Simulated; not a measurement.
Structures of equal composition on the (111)B surface of 3C silicon carbide (C plane on top): (√3x√3)R30° Ge adatom at H3; (√3x√3)R30° Ge adatom at T4. The slabs share one bottom face, and each structure is named by its start. These are constructed structures in small cells; real faces may alloy, dewet or reconstruct in larger ones, and not all known structures of the face are among them. Slabs of about 11 Å, Fermi-Dirac smearing of 0.025 eV. Bottom of the slabs: H caps. Relaxed from the named starts with such symmetry as they have, on meshes of like density; energies extrapolated to zero smearing; spin only where a row says so; no spin-orbit coupling, no U. Brackets mark spin-polarised runs, whose order is one that fits the cell. Where a second, spin-polarised start was run, the lower counts.

Computed with PBE (plane waves to 420 eV, PAW).

Question: Order them by energy per 1x1 cell (lowest first) at the level PBE.

Answer: (√3x√3)R30° Ge adatom at H3 (0.000 eV [spin, 1.0 μB a cell], gap 0.24 eV on the mesh), (√3x√3)R30° Ge adatom at T4 (0.021 eV [spin, 1.0 μB a cell], a narrow gap of 0.17 eV by band count)
